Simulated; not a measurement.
**Hf, response to strain**

Start from Hf in the hcp (Mg type) structure (space group P6_3/mmc, No. 194; a = 3.204 Å, c = 5.073 Å; relaxed with 0.1 eV smearing). Axes: x lies along a and z along c of the hexagonal cell.

Strains are applied to the cell and any free atomic positions relax; under biaxial strain the out-of-plane vector relaxes too.

The values are results of PBE, scalar-relativistic without spin-orbit coupling, not measurements.

Notes on the quantities. pressure: mean of the normal stresses, compression positive.

```tsv
variant	shortest interatomic distance	pressure
base	3.139 Å	0.0 GPa
biaxial strain −4.54 %, plane normal [001], relaxed out of plane	3.059 Å	6.7 GPa
biaxial strain −3.36 %, plane normal [001], relaxed out of plane	3.096 Å	4.9 GPa
biaxial strain −0.65 %, plane normal [001], relaxed out of plane	3.141 Å	0.9 GPa
biaxial strain +0.70 %, plane normal [001], relaxed out of plane	3.137 Å	-0.9 GPa
biaxial strain +3.34 %, plane normal [001], relaxed out of plane	?	?
isotropic strain −0.90 %	3.111 Å	3.0 GPa
isotropic strain +2.29 %	3.211 Å	-6.4 GPa
uniaxial strain ε_xx = −1.40 %	3.127 Å	1.5 GPa
uniaxial strain ε_zz = +2.00 %	3.180 Å	-2.1 GPa
```

Problem. What belongs in the blanks?

Solution. 
- biaxial strain +3.34 %, plane normal [001], relaxed out of plane, shortest interatomic distance: 3.131 Å
- biaxial strain +3.34 %, plane normal [001], relaxed out of plane, pressure: -4.0 GPa

Stability against distortions was not tested. The final runs are not spin-polarised.
